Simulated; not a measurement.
The reference is LaCuSeO (space group P4/nmm, No. 129; a = 4.016 Å, c = 8.637 Å). Axes: x, y, z lie along a, b, c of the conventional cell.

Now apply this change: uniaxial stress, 0.5 GPa compression along x, with the cell and atoms free to relax against it.

Levels (PAW): PBEsol (420 eV, no SOC); PBEsol+SOC (420 eV, with spin-orbit coupling).

The geometry is relaxed with PBEsol.

- PBEsol band gap = 1.41 eV
- PBEsol valence-band top at Γ = 0.00, -0.02, -0.59 eV

What does PBEsol+SOC give at this geometry for the band gap, valence-band top at Γ and hole mass?

The band gap falls by 0.06 eV (1.41 eV → 1.35 eV); the valence-band top at Γ (three highest Kramers pairs, from the VBM) becomes 0.00, -0.13, -0.66 eV (PBEsol: 0.00, -0.02, -0.59 eV); the hole mass is 0.33 mₑ along x, 0.40 mₑ along y, 1.5 mₑ along z (at Γ).

Single points use the geometry relaxed with PBEsol. Differences between runs with and without spin-orbit coupling are approximate. Load acts through the strain it causes; cell and atoms are relaxed under it. Effective masses come from finite differences of ±0.01 Å⁻¹. Stability under load was not tested beyond the relaxation. No Hubbard U is applied. The runs without spin-orbit coupling are not spin-polarised.
